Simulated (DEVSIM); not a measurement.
## illuminated CdTe p-on-n cell, one wavelength

Device: illuminated CdTe p-on-n cell, one wavelength, at 300 K.

```tsv
layer (left to right)	material	thickness (μm)	Nd (cm⁻³)	Na (cm⁻³)	τn (s)	τp (s)	absorption coefficient (cm⁻¹)
1	CdTe	0.530	-	1.5e18	9.5e-12	5.4e-12	63000
2	CdTe	1.40	3.9e16	-	3.4e-10	3.4e-10	63000
```

Left contact: ohmic, minority electron recombination velocity 10000 cm/s. Right contact: ohmic, minority hole recombination velocity 40 cm/s. Voltage is applied to the left contact. Recombination: SRH at mid-gap, radiative, Auger. Light enters at the left, 5.9e16 photons cm⁻² s⁻¹, one pass, no reflection. Mobility is μmin + (μ − μmin)/(1 + (N/Nref)^α).

This is a model device: material constants are rounded textbook-type values typed into the input, and sizes, dopings and lifetimes were drawn at random. Values at 300 K.

```
parameter        CdTe
-------------  ------
gap (eV)          1.5
affinity (eV)    4.28
permittivity     10.2
Nc (cm⁻³)        8e17
Nv (cm⁻³)      1.8e19
μn (cm²/Vs)      1000
μp (cm²/Vs)        80
μn,min            100
μp,min             10
Nref,n           1e17
Nref,p           1e17
αn                0.6
αp                0.6
B (cm³/s)       1e-10
Cn (cm⁶/s)      1e-30
Cp (cm⁶/s)      1e-30
```

DEVSIM, 1D drift-diffusion, Boltzmann statistics, complete ionisation; no tunnelling, impact ionisation, image-force lowering or self-heating.

```yaml
potential_step_across_the_device_at_zero_bias: 1.358 V
largest_field_in_the_device_at_zero_bias: 140000 V/cm
Dark forward voltage at 1 A/cm²: 1.073 V
Dark forward voltage at 100 A/cm²: 1.224 V
short_circuit_current: 0.628 mA/cm²
open_circuit_voltage: 0.746 V
fill_factor: 0.74
largest_power: 0.347 mW/cm²
share_of_generated_pairs_collected_at_short_circuit: 0.0665
```

Current under light (generator sign):

```
V (V)  J (mA/cm²)
-----  ----------
0.00        0.628
0.12        0.625
0.24        0.621
0.36        0.617
0.48        0.609
0.60        0.576
0.62        0.559
0.64        0.535
0.66        0.500
0.68        0.446
0.70        0.367
0.72        0.247
0.74       0.0669
0.76       -0.205
```

Dark forward current:

```json
[
 {"V (V)": "0.05", "J (A/cm²)": "3.7e-10"},
 {"V (V)": "0.15", "J (A/cm²)": "3.7e-9"},
 {"V (V)": "0.25", "J (A/cm²)": "2.8e-8"},
 {"V (V)": "0.35", "J (A/cm²)": "2.1e-7"},
 {"V (V)": "0.45", "J (A/cm²)": "1.5e-6"},
 {"V (V)": "0.55", "J (A/cm²)": "1.1e-5"},
 {"V (V)": "0.65", "J (A/cm²)": "8.5e-5"},
 {"V (V)": "0.80", "J (A/cm²)": "0.0018"},
 {"V (V)": "0.90", "J (A/cm²)": "0.015"},
 {"V (V)": "1.00", "J (A/cm²)": "0.15"},
 {"V (V)": "1.10", "J (A/cm²)": "2.2"},
 {"V (V)": "1.20", "J (A/cm²)": "50"},
 {"V (V)": "1.30", "J (A/cm²)": "640"},
 {"V (V)": "1.40", "J (A/cm²)": "2600"}
]
```
